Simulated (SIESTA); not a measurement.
A relaxation of cell and atoms of HgTe (F-43m, 2 atoms in the cell) with SIESTA.

Level of theory: SIESTA with GGA PBE, numerical atomic orbitals DZP, PseudoDojo PBE standard norm-conserving potentials (rewritten from UPF to PSML).

```xyz
2
Lattice="0.0000 3.3453 3.3453 3.3453 0.0000 3.3453 3.3453 3.3453 0.0000" Properties=species:S:1:pos:R:3 pbc="T T T"
Hg     0.0000     0.0000     0.0000
Te     1.6726     1.6726     1.6726
```

Reference input (self-consistent single point, DFT, GGA PBE, numerical atomic orbitals DZP, PseudoDojo PBE standard norm-conserving potentials (rewritten from UPF to PSML)): XC.functional = GGA; XC.authors = PBE; potentials = PseudoDojo PBE standard; PAO.BasisSize = DZP; PAO.EnergyShift = 0.005 Ry; MeshCutoff = 300 Ry; kgrid.MonkhorstPack = 7 7 7; OccupationFunction = MP; OccupationMPOrder = 0; ElectronicTemperature = 2320.9 K; MaxSCFIterations = 150; SCF.Mixer.Method = Broyden. This run's input differs from it in these lines:

```diff
@@ -42,2 +42,7 @@
 Diag.ParallelOverK           true
+MD.TypeOfRun                 FIRE
+MD.Steps                     40
+MD.MaxForceTol               0.02 eV/Ang
+MD.VariableCell              true
+MD.MaxStressTol              0.05 GPa
 WriteForces                  true
```

The program printed (abridged):

```
        iscf     Eharris(eV)        E_KS(eV)     FreeEng(eV)     dDmax    Ef(eV) dHmax(eV)
   scf:    1    -7323.097940    -7358.073318    -7358.079899  0.935474 -0.594466 36.114504
   scf:    2    -7395.888569    -7380.784594    -7380.785134  0.612881 -2.350039 12.927773
   scf:    3    -7384.829848    -7383.301706    -7383.303177  0.537150 -2.802666  3.238920
   scf:    4    -7383.415313    -7383.415858    -7383.417351  0.217611 -2.992083  1.002728
   scf:    5    -7383.424909    -7383.422335    -7383.423844  0.052646 -3.188549  0.870650
   [... 2 lines left out ...]
   scf:    8    -7383.434680    -7383.434396    -7383.435901  0.007931 -3.153000  0.006410
   scf:    9    -7383.434398    -7383.434398    -7383.435902  0.000389 -3.152776  0.001585
   scf:   10    -7383.434398    -7383.434398    -7383.435902  0.000052 -3.152804  0.001167
   scf:   11    -7383.434398    -7383.434398    -7383.435902  0.000041 -3.152830  0.000900
SCF Convergence by DM+H criterion
max |DM_out - DM_in|         :     0.0000409942
max |H_out - H_in|      (eV) :     0.0009000127
SCF cycle converged after 11 iterations

Using DM_out to compute the final energy and forces

siesta: E_KS(eV) =            -7383.4344

siesta: E_KS - E_eggbox =     -7383.4344

siesta: Atomic forces (eV/Ang):
     1   -0.000041   -0.000041   -0.000041
     2    0.000039    0.000039    0.000039
   Tot   -0.000002   -0.000002   -0.000002
   Max    0.000041
   Res    0.000040    sqrt( Sum f_i^2 / 3N )
   Max    0.000041    constrained

Stress tensor Voigt[x,y,z,yz,xz,xy] (kbar):       13.35       13.35       13.35       -0.20       -0.20       -0.20
(Free)E + p*V (eV/cell)    -7384.0600
Target enthalpy (eV/cell)    -7383.4359

siesta: Stress tensor (static) (eV/Ang**3):
   [... lines left out ...]
siesta: Pressure (static):        -13.35440299  kBar
siesta: Pressure (total):        -13.35440299  kBar
No target stress found, assuming hydrostatic MD.TargetPressure.
Target stress (kBar)
outcell: Cell volume (Ang**3)        :     72.5593
        iscf     Eharris(eV)        E_KS(eV)     FreeEng(eV)     dDmax    Ef(eV) dHmax(eV)
siesta: Pressure (static):          0.44059330  kBar
siesta: Pressure (total):          0.44059330  kBar
outcell: Cell volume (Ang**3)        :     72.5593
siesta: FreeEng =     -7383.462906
   [... lines left out ...]
siesta:    -0.000275   -0.000263   -0.000263
siesta:    -0.000263   -0.000275   -0.000263
siesta:    -0.000263   -0.000263   -0.000275

siesta: Cell volume =         72.559320 Ang**3

siesta: Pressure (static):
siesta:                Solid            Molecule  Units
siesta:           0.00000300          0.00000304  Ry/Bohr**3
siesta:           0.00027500          0.00027882  eV/Ang**3
siesta:           0.44059330          0.44671601  kBar
```

The run converged. 

Summary of the result:
* **Free energy E − TS**: -7383.4629 eV
* **Fermi level (on the code's own zero)**: -3.04 eV
* **Pressure**: 0.04 GPa
* **Largest force (vector length)**: 0.002 eV/Å
* **Final cell**: a = 4.684 Å, b = 4.684 Å, c = 4.684 Å, α = 59.95°, β = 59.95°, γ = 59.95°
* **Final volume per atom**: 36.28 Å³
* **Relaxation steps**: 15

The starting cell comes from a database of computed structures (which also holds hypothetical and non-ambient phases and stackings), without a prior relaxation at this level. Its lattice was rescaled by a random factor within 2.5 % of one. The real-space mesh changed from 48 to 40 points per side as the cell shrank, so the drop in energy from the first to the last geometry is not purely the gain from relaxation. The angles of 59.95° instead of 60° are numerical noise within the stress tolerance, not a real distortion of the cubic crystal. Values carry the incompleteness of an atom-centred basis. The run gives no clean gap (levels at the Fermi energy touch, overlap or are partly filled at this smearing), which alone does not show that the compound is a metal.

Cost on one core of a shared machine: roughly 50 s.
